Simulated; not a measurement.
Consider Cu3N (space group Pm-3m, No. 221; a = 3.765 Å).

Levels (PAW): PBEsol (420 eV, without spin-orbit coupling); r2SCAN (500 eV, no SOC).

The geometry is relaxed with PBEsol.

| Item | Result |
|---|---|
| PBEsol band gap | zero |
| PBEsol smallest direct gap | 0.55 eV |
| PBEsol gap character | absent |

Question: What does r2SCAN give at this geometry for the band gap, smallest direct gap, gap character and hole mass?

Answer: The band gap changes from zero to 0.17 eV; the smallest direct gap goes up by 0.21 eV to 0.76 eV; the gap character goes from absent to indirect, R → M; the hole mass (degenerate bands, along [100]) amounts to 0.12, 0.12, 1.9 mₑ (at R).

Single points use the geometry relaxed with PBEsol. Masses are band curvatures over ±0.01 Å⁻¹ around the edge. Whether these cells are dynamically stable was not tested. The final runs are not spin-polarised. Gaps under 0.05 eV, about the width of the smearing, are given as zero. A zero or small gap of Cu3N can be the functional's error rather than a property of the material.
